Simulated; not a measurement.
The parent structure is CsSnI₃ in the cubic perovskite structure (space group Pm-3m, No. 221; a = 6.2712 Å).

(Cell as relaxed with PBE.)

Levels (PAW, earlier PAW set): PBE (420 eV, no SOC); r2SCAN (500 eV, no spin-orbit coupling).

Each level relaxes its own structure.

```tsv
base	PBE	r2SCAN
volume per atom	49.33 Å³	48.25 Å³
lattice parameter a	627.1 pm	622.5 pm
band gap	0.45 eV	0.46 eV
```

Modification: full substitution Sn → Be, then cell and atoms are relaxed.

```json
[
 {"quantity": "volume per atom", "PBE": "35.19 Å³", "r2SCAN": "___"},
 {"quantity": "band gap", "PBE": "zero", "r2SCAN": "___"}
]
```

Question: Given the PBE results, estimate those of r2SCAN.

Answer: 
- volume per atom, r2SCAN: 34.89 Å³
- band gap, r2SCAN: zero

PBE's volume per atom lies 0.30 Å³ above r2SCAN's (0.8 %); the two agree on the band gap. Neither level is exact; r2SCAN is the comparison here, not a measurement.

With I present, leaving out spin-orbit coupling can change the band edges. Stability against distortions was not tested. As relaxed here, CsBeI3 is a hypothetical phase, not in the database extracts checked. The final runs are not spin-polarised. Many cubic perovskites are stable only at high temperature; tilts and polar distortions were not tested. A zero or small gap of CsBeI3 can be the functional's error rather than a property of the material.
